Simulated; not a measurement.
This input is the reference run, MgTe in the zinc blende structure (space group F-43m, No. 216), computed with PBE, no SOC:

Input:
```yaml
crystal:
  lattice:
    - [0, 3.2546874405, 3.2546874405]
    - [3.2546874405, 0, 3.2546874405]
    - [3.2546874405, 3.2546874405, 0]
  atoms:
    - { symbol: Mg, position: [0, 0, 0] }
    - { symbol: Te, position: [0.25, 0.25, 0.25] }
basis: { ecutwfc: 420, ecutrho_ratio: 4, xc_grid: 2, fft_grid_basis: typed }
kpoints: { mp_grid: { grid: [9, 9, 9] } }
hamiltonian:
  xc: pbe
  dispersion: none
  pseudopotentials: { kind: paw }
scf: { occupations: { method: fermi_dirac, width: 0.05 }, convergence: { dr2_threshold: 0.0000000002 } }
output: { forces: true, stress: true }
checkpoint: { write: state.ck, write_every: 1000 }
```

**Question.** Write the input for this change: compressive biaxial strain of 1.67 % in the plane normal to [111], as in epitaxy on a mismatched substrate; the out-of-plane cell vector and the atoms relax.

**Answer.** 
Input:
```yaml
crystal:
  lattice:
    - [4.5259559735, 0, 0]
    - [2.2629779868, 3.9195928495, 0]
    - [2.2629779868, -1.3065309498, 3.7895702208]
  atoms:
    - { symbol: Mg, position: [0, 0, 0] }
    - { symbol: Te, position: [0.5, 0.25, 0.75] }
basis: { ecutwfc: 420, ecutrho_ratio: 4, xc_grid: 2, fft_grid_basis: typed }
kpoints: { mp_grid: { grid: [9, 9, 9] } }
hamiltonian:
  xc: pbe
  dispersion: none
  pseudopotentials: { kind: paw }
scf: { occupations: { method: fermi_dirac, width: 0.05 } }
relax: { f_tol: 0.005, max_steps: 50, cell: { stress_tol: 0.01, fix: [a, b, gamma] } }
output: { forces: true, stress: true }
checkpoint: { write: state.ck, write_every: 1000 }
```
This is the input that was run; other choices of cell and start would serve too.

Whether these cells are dynamically stable was not tested.
